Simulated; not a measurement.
Total g(r) from a molecular-dynamics run [in the run: Γ point only, which a denser mesh shifts by -0.1 GPa in pressure and 0.00 eV/Å in forces]. Level of theory: PBE (plane waves, PAW).

```
r (Å) | g(r)
     1.02 |  0.00
     1.14 |  0.00
     1.26 |  0.00
     1.38 |  0.00
     1.50 |  0.00
     1.62 |  0.00
     1.74 | # 0.07
     1.86 | ################ 1.49
     1.98 | ########################### 2.52
     2.10 | ######## 0.77
     2.22 | # 0.10
     2.34 | # 0.10
     2.46 | ###### 0.54
     2.58 | ################# 1.56
     2.70 | ############################## 2.79
     2.82 | ############################# 2.71
     2.94 | ################ 1.52
     3.06 | ####### 0.61
     3.18 | #### 0.34
     3.30 | ######## 0.72
     3.42 | ########## 0.90
     3.54 | ##### 0.49
     3.66 | ### 0.31
     3.78 | ###### 0.60
     3.90 | ########### 1.00
     4.02 | ######### 0.84
     4.14 | ####### 0.68
     4.26 | ########### 1.06
     4.38 | ############### 1.37
     4.50 | ############### 1.37
     4.62 | ################ 1.48
     4.74 | ################### 1.78
     4.86 | ################## 1.68
     4.98 | ########### 1.05
     5.10 | ##### 0.46
     5.22 | ### 0.25
     5.34 | ##### 0.43
     5.46 | ######### 0.86
     5.58 | ############ 1.07
     5.70 | ########### 1.02
     5.82 | ############ 1.11
```

Problem. Which system gave this curve?
A. Li3OCl (antiperovskite; a metastable compound), crystal, 296 K
B. In (body-centred tetragonal), crystal, 301 K, 7.1 GPa
C. Si (diamond structure), crystal, 1338 K
D. TiAl, liquid, 2132 K

Solution. A, Li3OCl (antiperovskite; a metastable compound), crystal, 296 K
